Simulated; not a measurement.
# HfO2 (model structure, from the tetragonal ZrO2 type, P4₂/nmc, No. 137): properties by level of theory

```json
[
 {"level (code)": "LDA", "equilibrium lattice constant a (Å)": "3.537", "lattice parameter c (Å)": "5.102", "cohesive energy (eV/atom)": "8.88"},
 {"level (code)": "PBE", "equilibrium lattice constant a (Å)": "3.604", "lattice parameter c (Å)": "5.264", "cohesive energy (eV/atom)": "7.63"},
 {"level (code)": "PBEsol", "equilibrium lattice constant a (Å)": "3.567", "lattice parameter c (Å)": "5.166", "cohesive energy (eV/atom)": "8.13"}
]
```

The program's density-functional and Hartree–Fock values are scalar-relativistic unless marked +SOC, with PAW data made under PBE.

A model structure was made by putting elements into a prototype or built by hand; it is no filed structure, need not be a known phase, and can be a saddle point held by its symmetry.

The program is a first-principles code.
